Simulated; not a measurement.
# BeO, point defects

Take an 8-atom supercell of BeO in the wurtzite structure (space group P6_3mc, No. 186; a = 2.690 Å, c = 4.370 Å) at its relaxed geometry as the base.

One neutral defect a cell, atoms relaxed at fixed cell.

Calculations: r2SCAN/PAW, no spin-orbit coupling.

| change | pressure | largest displacement of a host atom from its site in the perfect cell |
|---|---|---|
| perfect supercell | 0.0 GPa | – |
| S on a O site | 58.1 GPa | 0.34 Å |
| O vacancy, symmetric start | -6.3 GPa | 0.04 Å |
| Be vacancy | 6.2 GPa | 0.26 Å |
| O interstitial (started 1.65 Å from the nearest host atom), symmetric start | 52.0 GPa | 0.53 Å |
| O interstitial (started 1.72 Å from the nearest host atom) | 45.4 GPa | 1.12 Å |

Other magnetic orders, which the real material may have, were not ruled out. The cell is small, so the values are those of an ordered compound at a high defect concentration; dilute-limit values will differ. The mesh was chosen for an insulator and is coarse for the gapless case. Defects with a symmetric start kept the site's symmetry and may sit on a saddle; the others started slightly shaken. Seeded moments were not kept for S on a O site, O vacancy and O interstitial (started 1.72 Å from the nearest host atom).
